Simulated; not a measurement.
Step 2 of the relaxation of Pt vacancy + Pt vacancy in fcc Pt, charge 0: positions (Å) and forces (eV/Å). Calculation: PBE, PAW (plane waves to 420 eV). 6×6×6 shifted k-points, no spin polarisation. The relaxation began from host sites. No random moves were made, so the site's symmetry is held.

```
30
Lattice="7.9400 0.0000 0.0000 0.0000 7.9400 0.0000 0.0000 0.0000 7.9400" Properties=species:S:1:pos:R:3:forces:R:3 pbc="T T T"
Pt     1.8748     0.0723     1.9127    0.1868   -0.2495    0.2495
Pt     1.8748     1.9127     0.0723    0.1868    0.2495   -0.2495
Pt     0.0000     0.0847     3.8823    0.0000   -0.4537    0.1191
Pt     0.0000     1.9003     6.0427    0.0000    0.4537   -0.1191
Pt     1.8883     0.0242     6.0247    0.5462   -0.0803   -0.2657
Pt     1.8883     1.9608     3.9003    0.5462    0.0803    0.2657
Pt     0.0000     3.8823     0.0847    0.0000    0.1191   -0.4537
Pt     0.0000     6.0427     1.9003    0.0000   -0.1191    0.4537
Pt     1.8883     3.9003     1.9608    0.5462    0.2657    0.0803
Pt     1.8883     6.0247     0.0242    0.5462   -0.2657   -0.0803
Pt     0.0000     3.8717     3.8717    0.0000    0.4545    0.4545
Pt     0.0000     6.0533     6.0533    0.0000   -0.4545   -0.4545
Pt     1.9201     3.9468     5.9782    0.1436    0.1005   -0.1005
Pt     1.9201     5.9782     3.9468    0.1436   -0.1005    0.1005
Pt     3.9700     0.0229     0.0229    0.0000   -0.1054   -0.1054
Pt     3.9700     1.9621     1.9621    0.0000    0.1054    0.1054
Pt     6.0652     0.0723     1.9127   -0.1868   -0.2495    0.2495
Pt     6.0652     1.9127     0.0723   -0.1868    0.2495   -0.2495
Pt     3.9700     0.0213     3.9549    0.0000   -0.0834    0.1626
Pt     3.9700     1.9637     5.9701    0.0000    0.0834   -0.1626
Pt     6.0517     0.0242     6.0247   -0.5462   -0.0803   -0.2657
Pt     6.0517     1.9608     3.9003   -0.5462    0.0803    0.2657
Pt     3.9700     3.9549     0.0213    0.0000    0.1626   -0.0834
Pt     3.9700     5.9701     1.9637    0.0000   -0.1626    0.0834
Pt     6.0517     3.9003     1.9608   -0.5462    0.2657    0.0803
Pt     6.0517     6.0247     0.0242   -0.5462   -0.2657   -0.0803
Pt     3.9700     3.9460     3.9460    0.0000    0.1272    0.1272
Pt     3.9700     5.9790     5.9790    0.0000   -0.1272   -0.1272
Pt     6.0199     3.9468     5.9782   -0.1436    0.1005   -0.1005
Pt     6.0199     5.9782     3.9468   -0.1436   -0.1005    0.1005
```

The cell's energy here lies 0.26 eV above the relaxed end, reached after 4 steps.
